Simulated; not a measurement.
# A computed series for AlP: response to strain

The parent structure is AlP in the zinc blende structure (space group F-43m, No. 216).

```yaml
crystal:
  lattice:
    - [0.00000, 2.75367, 2.75367]
    - [2.75367, 0.00000, 2.75367]
    - [2.75367, 2.75367, 0.00000]
  atoms:
    - { symbol: P, position: [0.25000, 0.25000, 0.25000] }
    - { symbol: Al, position: [0.00000, 0.00000, 0.00000] }
```

Cartesian axes are those of the cell as printed.

Strains are applied to the cell and any free atomic positions relax; under biaxial strain the out-of-plane vector relaxes too; under stress the whole cell relaxes.

Method: PBE (PAW; 420 eV plane waves; no spin-orbit coupling), earlier PAW set.

Candidates:
(a) biaxial strain +3.69 %, plane normal [111], relaxed out of plane
(b) biaxial strain +4.47 %, plane normal [110], relaxed out of plane
(c) tensor shear ε_yz = +3.54 %
(d) uniaxial stress, 5 GPa compression along z
(e) uniaxial stress, 8 GPa tension along x

Notes on the quantities. energy relative to the base: free energy F.

Question: Order them by energy relative to the base, lowest first.

Answer: (c) tensor shear ε_yz = +3.54 % (+20 meV/atom), (d) uniaxial stress, 5 GPa compression along z (+26 meV/atom), (a) biaxial strain +3.69 %, plane normal [111], relaxed out of plane (+31 meV/atom), (e) uniaxial stress, 8 GPa tension along x (+39 meV/atom), (b) biaxial strain +4.47 %, plane normal [110], relaxed out of plane (+43 meV/atom)

A biaxial case was relaxed in a doubled cell and then solved in the primitive one. Stability under load was not tested beyond the relaxation.
